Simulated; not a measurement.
**Effect of C → Be on C**

Take C in the diamond structure (space group Fd-3m, No. 227; a = 3.572 Å) as the base.

Perturbation: full substitution C → Be, then cell and atoms are relaxed.

All numbers come from PBE, without spin-orbit coupling, earlier PAW set. Settings: 16×16×16 k-points, 0.05 eV Fermi–Dirac smearing.

```json
[
 {"quantity": "volume per atom", "base": "5.70 Å³", "changed": "14.68 Å³", "shift": "+8.988 Å³"},
 {"quantity": "lattice parameter a", "base": "3.572 Å", "changed": "4.897 Å", "shift": "+1.3259 Å"},
 {"quantity": "band gap", "base": "4.13 eV", "changed": "zero", "shift": "–"}
]
```

Stability against distortions was not tested. As relaxed here, Be is a hypothetical phase, not in the database extracts checked.
